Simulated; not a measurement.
Functionals compared on F on the (111) surface of silicon (2x2 Si adatom at T4; a constructed slab, bottom: 4 F on 4 bottom sites), one in a cell of 52 Å², started at the site 'bridge Si-Si (span 4.5 Å)', in the program (plane waves, PAW). The structure was relaxed with PBE; the other rows are single points on it, each with its references at the same level. Cutoff 420 eV (500 eV for r2SCAN).

Slab: 38 atoms, 13.0 Å thick at the start with caps and adatoms under the adsorbate (thin: gaps and levels are the slab's own); k 3x3x1, smearing 0.01 eV, dipole-corrected; 20 atoms held, the rest relaxed; held to the start's symmetry, so lower structures may exist; spin-polarised, ending with about 1.0 μB a cell; orders that need a larger cell were not tried, no spin-orbit, no U, no dispersion correction. At the end it is bonded to Si. In PBE this state lies 0.09 eV over the lowest of the starts that converged ('top Si #2'). These notes are the PBE run's. r2SCAN: The program's check for a lower electronic state was not made. Adsorption energies are against ½ F2(g). A negative adsorption energy means that the adsorbate is more stable on the surface than in its reference.

```
functional  adsorption energy (eV)  gap of the slab on its k-mesh (eV)  highest filled level below the top vacuum level (eV)  magnetic moment of the cell (μB)
----------  ----------------------  ----------------------------------  ----------------------------------------------------  --------------------------------
PBE                          -4.34                                0.18                                                  5.15                              1.00
RPBE                         -4.24                                0.25                                                  5.08                              1.00
r2SCAN                         ___                                 ___                                                   ___                              1.00
```

Task: What belongs in the gaps?

Result: 
- r2SCAN, adsorption energy (eV): -4.71
- r2SCAN, gap of the slab on its k-mesh (eV): 0.46
- r2SCAN, highest filled level below the top vacuum level (eV): 5.29

The program is a first-principles code.
